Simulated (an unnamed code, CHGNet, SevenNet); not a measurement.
**CaCd2P2 (P-3m1, No. 164, 5 atoms in the cell; start mp-9570): properties by level of theory**

| level (code) | equilibrium lattice constant a (Å) | c axis length (Å) |
|---|---|---|
| CHGNet 0.3.0 | 4.355 | 6.947 |
| SevenNet-0 | 4.320 | 7.072 |
| SevenNet-l3i5 | 4.327 | 7.057 |
| PBEsol (unnamed code) | 4.246 | 6.930 |

Caveats: the relaxation could not lower the start's symmetry, so the cell can be a saddle point above a distorted one (CHGNet 0.3.0, SevenNet-0, SevenNet-l3i5, PBEsol). The unnamed code's density-functional and Hartree–Fock values are scalar-relativistic unless marked +SOC, with PAW data made under PBE.

The computed numbers hold no vibrational or temperature effects.

A start named mp-… is a Materials Project structure, which need not be a measured phase.

The unnamed code is a quantum-chemistry and plane-wave program.
